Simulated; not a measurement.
**A computed series for WS2: response to strain**

Consider WS2 in the 2H-MoS2 type structure (space group P6_3/mmc, No. 194; layered, stacked along the Cartesian z axis).

```
WS2
1.0
    3.17029     0.00000     0.00000
   -1.58515     2.74556     0.00000
    0.00000     0.00000    12.49303
W S
2 4
Direct
  0.33333   0.66667   0.25000
  0.66667   0.33333   0.75000
  0.33333   0.66667   0.62489
  0.66667   0.33333   0.12489
  0.66667   0.33333   0.37511
  0.33333   0.66667   0.87511
```

Cartesian axes are those of the cell as printed.

Strains are applied to the cell and any free atomic positions relax; under biaxial strain the out-of-plane vector relaxes too.

Calculations: r2SCAN+rVV10, no spin-orbit coupling, earlier PAW set.

Notes on the quantities. electron mass: principal values; hole mass: principal values; energy relative to the base: free energy F.

```csv
case,electron mass,smallest direct gap,band gap,hole mass,energy relative to the base
base,"0.50, 0.52, 0.57 mₑ (off the special points)",1.90 eV,1.13 eV,"0.62, 0.62, 0.74 mₑ (at Γ)",0 meV/atom
"biaxial strain −4.70 %, plane normal [001], relaxed out of plane","0.39, 0.41, 0.43 mₑ (off the special points)",2.34 eV,1.37 eV,"0.56, 1.4, 1.4 mₑ (at Γ)",–
isotropic strain −1.49 %,"0.43, 0.51, 0.53 mₑ (off the special points)",2.10 eV,1.07 eV,"0.64, 0.64, 0.71 mₑ (at Γ)",+9.5 meV/atom
uniaxial strain ε_xx = −1.36 %,"0.48, 0.53, 0.57 mₑ (off the special points)",1.99 eV,1.14 eV,"0.61, 0.71, 0.71 mₑ (at Γ)",+2.8 meV/atom
uniaxial strain ε_zz = +0.53 %,"0.50, 0.53, 0.58 mₑ (off the special points)",1.90 eV,1.16 eV,"0.64, 0.64, 0.73 mₑ (at Γ)",+0.1 meV/atom
tensor shear ε_yz = +0.32 %,"0.49, 0.56, 0.59 mₑ (off the special points)",1.90 eV,1.13 eV,"0.62, 0.62, 0.74 mₑ (at Γ)",0.0 meV/atom
tensor shear ε_xz = +1.96 %,"0.49, 0.56, 0.59 mₑ (off the special points)",1.90 eV,1.13 eV,"0.61, 0.62, 0.75 mₑ (at Γ)",+1.3 meV/atom
tensor shear ε_xz = −0.29 %,"0.49, 0.56, 0.59 mₑ (off the special points)",1.90 eV,1.13 eV,"0.62, 0.62, 0.74 mₑ (at Γ)",0.0 meV/atom
```

Spin-orbit coupling, missing from the scalar runs, can matter with W. Effective masses come from finite differences of ±0.01 Å⁻¹ about the lowest sampled k-point, which need not be the exact band minimum. For the electrons this point differs between the base (0.176, 0.176, 0) and, for example, the cell with ε_xz = −0.29 % (0.167, 0.167, 0), so the small differences in electron mass between the base and the sheared cells reflect the sampling, not the strain. Whether these cells are dynamically stable was not tested. k-point labels follow each cell's own Brillouin zone.
